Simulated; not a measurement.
GaP (F-43m): electron mass 0.338 mₑ, hole mass 0.481 mₑ, dielectric constants ε∞ = 10.6 and ε₀ = 12.6, effective LO phonon energy 48 meV (band masses from r2SCAN with spin-orbit coupling, rigid bands in cell and atoms relaxed with r2SCAN; dielectric constants and zone-centre modes from PBEsol on its own relaxed cell).

Estimate a shallow donor's binding energy, its radius and the Mott density in the hydrogenic model.

E_d = 13.606 eV × m/ε₀² = 29.0 meV and a = 0.0529 nm × ε₀/m = 1.97 nm; n^(1/3) a = 0.26 gives 2.3e18 cm⁻³. The orbit spans several cells, but that alone doesn't make the model accurate here. GaP is indirect, with strongly anisotropic conduction valleys near X, and the model averages their mass and leaves out central-cell and valley–orbit effects. Common donors in GaP bind markedly more deeply, with smaller orbits and a higher Mott density.

Bracket the exciton binding energy.

The reduced mass is 0.199 mₑ, which gives 17.0 meV with ε₀ and 24.0 meV with ε∞. Both lie under the phonon energy, so the ions follow and the static value is the better guide.

Isotropic masses (harmonic means over directions) and a parabolic band; the masses carry the functional's gap error.
